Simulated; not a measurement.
We consider SiGe (P6₃mc, No. 186; start mp-978534), described by G0W0@PBEsol (hard PAW, contour deformation).

The same calculation (at the PBEsol cell, 21.241 Å³/atom) with different numerical settings; throughout: k mesh 3×3×2:

| run | response cutoff (eV) | empty bands | quasiparticle gap on the mesh (eV) | quasiparticle gap at Γ (eV) | rough time |
|---|---|---|---|---|---|
| 1 | 100 | 354 | 0.948 | 0.948 | 80 core-s |
| 2 | 150 | 651 | 0.976 | 0.976 | 7 core-min |
| 3 | 200 | 1002 | 0.986 | 0.986 | 20 core-min |
| 4 | 250 | 1401 | 0.991 | 0.991 | 60 core-min |
| 5 | 300 | 1842 | 0.994 | 0.994 | 70 core-min |

In the column quasiparticle gap on the mesh (eV) the first row differs from the last by -0.046 and the next to last by -0.003.

The last row is no converged limit: other settings stay fixed.

Spin–orbit coupling is not included.

Note: filled d or f shells below the valence bands can shift G0W0 gaps through exchange with them, which wasn't tested here.

A start named mp-… is a Materials Project structure, which can be a computed phase never made.
